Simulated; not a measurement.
The parent structure is MoTe2 in the 2H-MoS2 type structure (space group P6_3/mmc, No. 194; a = 3.5421 Å, c = 14.1819 Å; layered, stacked along the Cartesian z axis).

Calculations: r2SCAN+rVV10, without spin-orbit coupling.

Before the change:

- Band gap = 0.87 eV
- Volume per atom = 25.68 Å³

The change: the layers are restacked (two layers a cell, second shifted by a/√3 one way, start P-6m2; a/√3 is a third of the long diagonal of a hexagonal layer's cell, and shifts in brackets are in units of the in-plane vectors) and relaxed.

Starting cell:

```
CELL_PARAMETERS angstrom
     -1.77107    -3.06758     0.00000
     -1.77107     3.06758     0.00000
      0.00000     0.00000   -14.18192
ATOMIC_POSITIONS crystal
  Te 0.33333 0.66667 0.00000
  Mo 0.66667 0.33333 0.87347
  Te 0.33333 0.66667 0.74694
  Te 0.66667 0.33333 0.50000
  Mo 0.00000 0.00000 0.37347
  Te 0.66667 0.33333 0.24694
```

What happens to the band gap?

The band gap grows by 0.04 eV, from 0.87 eV to 0.91 eV.

What does the calculation give for the energy relative to the base after the change?

The energy grows by 4 meV/atom.

Estimate the effect on the gap character.

The gap character (in this cell's own zone, which can be folded) comes out as indirect, Γ → K–Γ (40 % along).

Predict the new volume per atom.

The volume per atom rises by 0.154 Å³, from 25.68 Å³ to 25.84 Å³.

With Te present, leaving out spin-orbit coupling can change the band edges. Stability against distortions was not tested. Labels are those of the standard path for the cell's own space group.
